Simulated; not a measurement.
## A computed series for ZrN: point defects

Base system: a 24-atom supercell of ZrN in the rock salt structure (space group Fm-3m, No. 225; a = 4.595 Å) at its relaxed geometry.

One neutral defect a cell, atoms relaxed at fixed cell.

All numbers come from PBE (plane waves to 420 eV, PAW, spin-orbit coupling left out).

| variant | pressure | largest displacement of a host atom from its site in the perfect cell |
|---|---|---|
| perfect supercell | 0.0 GPa | – |
| N interstitial (started 1.99 Å from the nearest host atom), symmetric start | 10.3 GPa | 0.31 Å |
| H interstitial (started 1.99 Å from the nearest host atom), symmetric start | 2.5 GPa | 0.12 Å |
| P on a N site, symmetric start | 10.6 GPa | 0.13 Å |
| Li interstitial (started 1.62 Å from the nearest host atom), symmetric start | 9.0 GPa | 0.41 Å |
| Mo on a Zr site | … | … |

Question: Some entries are withheld; estimate them.

Answer: 
- Mo on a Zr site, pressure: -3.4 GPa
- Mo on a Zr site, largest displacement of a host atom from its site in the perfect cell: 0.04 Å

In so small a cell the defect repeats every few ångströms: this is an ordered compound, not a dilute defect. Defects with a symmetric start kept the site's symmetry and may sit on a saddle; the others started slightly shaken. The final runs are not spin-polarised. An odd electron count without spin: Zr12N13, Zr12HN12 and LiZr12N12.

The program is a code for electronic structure.
